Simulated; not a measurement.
Start of a relaxation of (InAs)9/(CdS)1 wurtzite (10-10) superlattice on CdS (InAs held in this type, which need not be the stable form):

```yaml
crystal:
  lattice:
    - [4.19648, 0.00000, 0.00000]
    - [0.00000, 6.82890, 0.00000]
    - [0.00000, 0.00000, 38.44263]
  atoms:
    - { symbol: In, position: [0.00000, 0.00000, 0.00000] }
    - { symbol: As, position: [0.00000, 0.37600, 0.00000] }
    - { symbol: In, position: [0.50000, 0.50000, 0.03354] }
    - { symbol: As, position: [0.50000, 0.87600, 0.03354] }
    - { symbol: In, position: [0.50000, 0.00000, 0.10061] }
    - { symbol: As, position: [0.50000, 0.37600, 0.10061] }
    - { symbol: In, position: [0.00000, 0.50000, 0.13414] }
    - { symbol: As, position: [0.00000, 0.87600, 0.13414] }
    - { symbol: In, position: [0.00000, 0.00000, 0.20122] }
    - { symbol: As, position: [0.00000, 0.37600, 0.20122] }
    - { symbol: In, position: [0.50000, 0.50000, 0.23475] }
    - { symbol: As, position: [0.50000, 0.87600, 0.23475] }
    - { symbol: In, position: [0.50000, 0.00000, 0.30182] }
    - { symbol: As, position: [0.50000, 0.37600, 0.30182] }
    - { symbol: In, position: [0.00000, 0.50000, 0.33536] }
    - { symbol: As, position: [0.00000, 0.87600, 0.33536] }
    - { symbol: In, position: [0.00000, 0.00000, 0.40243] }
    - { symbol: As, position: [0.00000, 0.37600, 0.40243] }
    - { symbol: In, position: [0.50000, 0.50000, 0.43597] }
    - { symbol: As, position: [0.50000, 0.87600, 0.43597] }
    - { symbol: In, position: [0.50000, 0.00000, 0.50304] }
    - { symbol: As, position: [0.50000, 0.37600, 0.50304] }
    - { symbol: In, position: [0.00000, 0.50000, 0.53657] }
    - { symbol: As, position: [0.00000, 0.87600, 0.53657] }
    - { symbol: In, position: [0.00000, 0.00000, 0.60365] }
    - { symbol: As, position: [0.00000, 0.37600, 0.60365] }
    - { symbol: In, position: [0.50000, 0.50000, 0.63718] }
    - { symbol: As, position: [0.50000, 0.87600, 0.63718] }
    - { symbol: In, position: [0.50000, 0.00000, 0.70425] }
    - { symbol: As, position: [0.50000, 0.37600, 0.70425] }
    - { symbol: In, position: [0.00000, 0.50000, 0.73779] }
    - { symbol: As, position: [0.00000, 0.87600, 0.73779] }
    - { symbol: In, position: [0.00000, 0.00000, 0.80486] }
    - { symbol: As, position: [0.00000, 0.37600, 0.80486] }
    - { symbol: In, position: [0.50000, 0.50000, 0.83840] }
    - { symbol: As, position: [0.50000, 0.87600, 0.83840] }
    - { symbol: Cd, position: [0.50000, 0.00000, 0.90344] }
    - { symbol: S, position: [0.50000, 0.37600, 0.90344] }
    - { symbol: Cd, position: [0.00000, 0.50000, 0.93495] }
    - { symbol: S, position: [0.00000, 0.87600, 0.93495] }
```

Level of theory: PBE (plane waves to 420 eV, PAW). No spin–orbit coupling. Its k-point mesh 7×5×1, Fermi–Dirac width 0.01 eV.

Held fixed: cell quantities a, b, angles; free forces relaxed under 0.02 eV/Å.

Problem. What does it relax into, and how much energy is released?

Solution. The energy falls by 0.455 eV, and the end has space group Pmn2_1, which the start had and the run cannot lower.

```yaml
crystal:
  lattice:
    - [4.19648, 0.00000, 0.00000]
    - [0.00000, 6.82890, 0.00000]
    - [0.00000, 0.00000, 38.84386]
  atoms:
    - { symbol: In, position: [0.00000, 0.00359, 0.00169] }
    - { symbol: As, position: [0.00000, 0.38398, 0.99702] }
    - { symbol: In, position: [0.50000, 0.48914, 0.03296] }
    - { symbol: As, position: [0.50000, 0.87347, 0.03540] }
    - { symbol: In, position: [0.50000, 0.99373, 0.10084] }
    - { symbol: As, position: [0.50000, 0.37653, 0.09844] }
    - { symbol: In, position: [0.00000, 0.49397, 0.13345] }
    - { symbol: As, position: [0.00000, 0.87670, 0.13623] }
    - { symbol: In, position: [0.00000, 0.99393, 0.20173] }
    - { symbol: As, position: [0.00000, 0.37671, 0.19878] }
    - { symbol: In, position: [0.50000, 0.49431, 0.23391] }
    - { symbol: As, position: [0.50000, 0.87700, 0.23708] }
    - { symbol: In, position: [0.50000, 0.99407, 0.30255] }
    - { symbol: As, position: [0.50000, 0.37677, 0.29928] }
    - { symbol: In, position: [0.00000, 0.49427, 0.33447] }
    - { symbol: As, position: [0.00000, 0.87693, 0.33785] }
    - { symbol: In, position: [0.00000, 0.99420, 0.40328] }
    - { symbol: As, position: [0.00000, 0.37687, 0.39988] }
    - { symbol: In, position: [0.50000, 0.49420, 0.43512] }
    - { symbol: As, position: [0.50000, 0.87687, 0.43852] }
    - { symbol: In, position: [0.50000, 0.99427, 0.50393] }
    - { symbol: As, position: [0.50000, 0.37693, 0.50055] }
    - { symbol: In, position: [0.00000, 0.49407, 0.53585] }
    - { symbol: As, position: [0.00000, 0.87677, 0.53912] }
    - { symbol: In, position: [0.00000, 0.99431, 0.60449] }
    - { symbol: As, position: [0.00000, 0.37700, 0.60131] }
    - { symbol: In, position: [0.50000, 0.49393, 0.63667] }
    - { symbol: As, position: [0.50000, 0.87671, 0.63961] }
    - { symbol: In, position: [0.50000, 0.99397, 0.70495] }
    - { symbol: As, position: [0.50000, 0.37670, 0.70216] }
    - { symbol: In, position: [0.00000, 0.49373, 0.73756] }
    - { symbol: As, position: [0.00000, 0.87653, 0.73996] }
    - { symbol: In, position: [0.00000, 0.98914, 0.80543] }
    - { symbol: As, position: [0.00000, 0.37347, 0.80300] }
    - { symbol: In, position: [0.50000, 0.50359, 0.83671] }
    - { symbol: As, position: [0.50000, 0.88398, 0.84138] }
    - { symbol: Cd, position: [0.50000, 0.01778, 0.90500] }
    - { symbol: S, position: [0.50000, 0.39605, 0.90042] }
    - { symbol: Cd, position: [0.00000, 0.51778, 0.93340] }
    - { symbol: S, position: [0.00000, 0.89605, 0.93797] }
```
